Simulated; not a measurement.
**GaP under load (space group Imm2): band-edge transport data**

Input:

```
CELL_PARAMETERS angstrom
      0.02073     2.73922     2.70132
      2.73922     0.02073     2.70132
      2.75996     2.75996     0.00000
ATOMIC_POSITIONS crystal
  Ga 0.00107 0.00107 0.99893
  P  0.24893 0.24893 0.25107
```

Level of theory: PBEsol with spin-orbit coupling, rigid bands (plane waves, PAW). Condition of this run: uniaxial stress along [110] of -2 GPa (compression positive) (the target of the relaxation). Cell: cell and atoms relaxed with PBEsol, then loaded as said.

```
Item                                                                                                                                                               Value
---------------------------------------------------------------------------------------------------------------------------------------  -------------------------------
band gap                                                                                                                                                         1.29 eV
electron conductivity mass (300 K, dilute)                                                                                               0.25 (x), 0.25 (y), 1.94 (z) mₑ
hole conductivity mass (300 K, dilute)                                                                                                   0.46 (x), 0.46 (y), 0.43 (z) mₑ
effective density of states N_c (300 K)                                                                                                                      1.6e19 cm⁻³
effective density of states N_v (300 K)                                                                                                                      1.0e19 cm⁻³
density-of-states mass, electrons                                                                                                                                0.75 mₑ
density-of-states mass, holes                                                                                                                                    0.55 mₑ
Seebeck coefficient, n-type 1e19 cm⁻³, 300 K                                                                                                                   -273 μV/K
best n-type power factor at 300 K for τ = 10 fs (best axis; densities from 1e16 to 1e21 cm⁻³ tried, whether or not they can be reached)       22 μW/(cm·K²) at 3e20 cm⁻³
Seebeck coefficient, p-type 1e19 cm⁻³, 300 K                                                                                                                    293 μV/K
best p-type power factor at 300 K for τ = 10 fs (best axis; densities from 1e16 to 1e21 cm⁻³ tried, whether or not they can be reached)     13.2 μW/(cm·K²) at 3e20 cm⁻³
```

The masses are for the cubic axes x, y and z. The load along [110] also couples x and y, so the equal x and y values don't mean an isotropic plane: electrons are lighter along [110] than along [1-10], and holes heavier.

Rigid bands; masses and Seebeck coefficients take one relaxation time τ for all states and one kind of carrier; polarons and phonon drag are left out.
